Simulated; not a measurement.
Input:

```
ZrGeS
1.0
    3.42325     0.00000     0.00000
    0.00000     3.42325     0.00000
    0.00000     0.00000     7.59171
Zr Ge S
2 2 2
Direct
  0.00000   0.50000   0.72202
  0.50000   0.00000   0.27798
  0.50000   0.50000   0.00000
  0.00000   0.00000   0.00000
  0.00000   0.50000   0.38063
  0.50000   0.00000   0.61937
```

No spin polarisation.

The values are results of PBEsol (plane waves to 420 eV, PAW, spin-orbit coupling left out), not measurements. Settings: 13×13×6 k-points, 0.05 eV Fermi–Dirac smearing.

**Question.** Predict the pressure, space group and band gap.

**Answer.** The pressure (mean of the normal stresses, compression positive) comes out as 28.1 GPa, the space group is P4/nmm (No. 129) and the band gap comes out as zero.

The cells carry an imposed strain or load. Stability against distortions was not tested. The final runs are not spin-polarised. The cell was made from ZrGeS (space group P4/nmm, No. 129) by this change: isotropic strain −4.96 %. The zero or small gap of ZrGeS can change with the level of theory.

The program is an electronic-structure code.
